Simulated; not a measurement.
Start of a relaxation of a one-dimensional MgTe body, 8 atoms a period:

```xyz
8
Lattice="14.0000 0.0000 0.0000 0.0000 14.0000 0.0000 0.0000 0.0000 5.6256" Properties=species:S:1:pos:R:3 pbc="T T T"
Mg     5.5936     5.5936     0.0000
Te     5.5936     5.5936     2.8128
Te     5.5936     8.4064     0.0000
Mg     5.5936     8.4064     2.8128
Te     8.4064     5.5936     0.0000
Mg     8.4064     5.5936     2.8128
Mg     8.4064     8.4064     0.0000
Te     8.4064     8.4064     2.8128
```

All values below come from PBE (plane waves to 420 eV, PAW). Mesh 1×1×54. No spin polarisation. One-dimensional cell, images about 11 Å apart. A hypothetical model. Values not marked SOC lack spin–orbit coupling. Fermi–Dirac width 0.02 eV. Atoms and the period are free, but the start's symmetry is kept, so a less symmetric shape may lie lower.

### Question
What does it relax into, and how much energy is released?

### Answer
The free energy falls by 1.510 eV a period.

```xyz
8
Lattice="14.0000 0.0000 0.0000 0.0000 14.0000 0.0000 0.0000 0.0000 5.4093" Properties=species:S:1:pos:R:3 pbc="T T T"
Mg     5.8622     5.8622     0.0000
Te     5.3078     5.3078     2.7046
Te     5.3078     8.6922     0.0000
Mg     5.8622     8.1378     2.7046
Te     8.6922     5.3078     0.0000
Mg     8.1378     5.8622     2.7046
Mg     8.1378     8.1378     0.0000
Te     8.6922     8.6922     2.7046
```
